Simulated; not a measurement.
We consider SnS2 (P6₃mc, No. 186; cell taken from a computed entry), described by r²SCAN (plane waves, PAW).

Settings: plane-wave cutoff 560 eV, 12×12×4 k mesh (along the axes of the cell as run), Fermi–Dirac smearing 0.01 eV, scalar-relativistic PAW data made under PBE.

Computed at the level's own relaxed cell.

Q: Estimate the band gap, lattice parameter c, equilibrium lattice constant a, Γ–Γ gap and smallest direct gap on the k points sampled that the calculation returns.

A: 
* **band gap**: 1.78 eV
* **lattice parameter c**: 12.551 Å
* **equilibrium lattice constant a**: 3.674 Å
* **Γ–Γ gap**: 2.63 eV
* **smallest direct gap on the k points sampled**: 1.99 eV

Note: the cell has widely spaced layers and the level no dispersion term, so their spacing and the moduli can rest on weak binding.

Spin–orbit coupling is not included.

Static lattice: no zero-point or thermal effects.

Computing time: about 50 core-seconds (a rough figure).

The program is a quantum-chemistry and plane-wave code.
